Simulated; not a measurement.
We consider CsCl-type TiCo, described by PBEsol (PAW).

Run with plane-wave cutoff 520 eV, 22×22×22 k mesh, Fermi–Dirac smearing of 0.032 eV width (set automatically), no spin polarisation, scalar-relativistic PAW data made under PBE.

Computed at the level's own relaxed cell.

Elastic tensor (GPa, Voigt notation, ions relaxed):

```
  236.2   175.8   175.8     0.0     0.0     0.0
  175.8   236.2   175.8     0.0     0.0     0.0
  175.8   175.8   236.2     0.0     0.0     0.0
    0.0     0.0     0.0    62.3     0.0     0.0
    0.0     0.0     0.0     0.0    62.3     0.0
    0.0     0.0     0.0     0.0     0.0    62.3
```

Worked from these constants: the tetragonal shear constant is C′ = (C11 − C12)/2 = 30.2 GPa against C44 = 62.3 GPa, so the tetragonal shear is the softer. The Zener ratio C44/C′ is 2.06 (1 for an isotropic solid), and the Cauchy pressure C12 − C44 is 113.5 GPa. With C11 + 2C12 = 587.8 GPa all three Born conditions hold; they don't test modes at the zone boundary.

The program is a code for electronic structure.
